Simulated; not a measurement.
Levels about the gap of amorphous Si24O47H2 (73 atoms in a cell of 1156 Å³, 2.05 g/cm³; zone centre alone, so wide bands show as single levels with stretches between that a denser mesh fills), at the geometry that PBE relaxed, where it gives 0.2 GPa on a denser mesh. The participation number counts the atoms over which a state spreads; weights are charges in smoothed Voronoi cells. The levels come from a single point, so bond lengths are those of that geometry. Method of the levels: PBE, scalar-relativistic without spin-orbit coupling. Sampling: the zone centre alone; Fermi-Dirac width 0.02 eV; no spin polarisation. The usual formal charges leave 4 electrons over, so the level spacing at the Fermi energy parts defect or band states and needn't be the band gap. At PBE the levels at both edges of the gap are localised (band-tail or defect states), and the nearest spread-out levels lie 5.6 eV apart at the zone centre.

Preparation: random packing, a CHGNet melt and quench, and a DFT relaxation. O atoms were pushed apart under 1.9 Å during the dynamics, to hinder bonds among them. The hot cell started wider than the set density and was brought back towards it in steps. It is the lowest in DFT energy of 8 quenches. It is a model cell: composition and starting density were chosen by hand, and all elements were melted together. No dispersion term was used. Its density started from a set value of 2.05 and ended at 2.05 g/cm³. The simulated quench (nominally 200 K/ps over its main leg) is rapid and tends to freeze in more defects than a deposited or slowly cooled glass has. A cell of this size samples the disorder only roughly. The volume was held where the preparation left it and the shape relaxed, at a PBE pressure of 0.2 GPa.

| E - E(highest filled), eV | filling | participation number | largest on | weight O | weight Si | weight H |
|---|---|---|---|---|---|---|
| -3.67 | filled | 17.6 | O, 2 neighbours | 0.96 | 0.04 | 0.00 |
| -3.64 | filled | 5.9 | O, 2 neighbours | 0.93 | 0.03 | 0.03 |
| -3.46 | filled | 6.1 | O, 2 neighbours | 0.94 | 0.06 | 0.00 |
| -3.26 | filled | 2.7 | O, 2 neighbours | 0.94 | 0.06 | 0.00 |
| -3.12 | filled | 4.4 | O, 2 neighbours | 0.94 | 0.06 | 0.00 |
| -2.16 | filled | 2.1 | Si, 2 neighbours | 0.31 | 0.69 | 0.00 |
| 0.00 | filled | 2.6 | Si, 3 neighbours | 0.36 | 0.64 | 0.00 |
| 1.64 | empty | 2.1 | Si, 2 neighbours | 0.29 | 0.70 | 0.00 |
| 1.90 | empty | 49.5 | O, 3 neighbours | 0.66 | 0.28 | 0.06 |
| 3.14 | empty | 37.1 | O, 3 neighbours | 0.64 | 0.32 | 0.03 |
| 3.36 | empty | 23.0 | H, 1 neighbours | 0.60 | 0.23 | 0.16 |
| 3.47 | empty | 46.3 | O, 2 neighbours | 0.70 | 0.27 | 0.03 |
| 3.72 | empty | 17.9 | Si, 2 neighbours | 0.63 | 0.36 | 0.02 |
| 3.84 | empty | 40.6 | O, 2 neighbours | 0.63 | 0.32 | 0.05 |

Most localised among these is the empty level at +1.64 eV, on a Si atom, which has 2 neighbours (O 1.64 Å, O 1.69 Å).
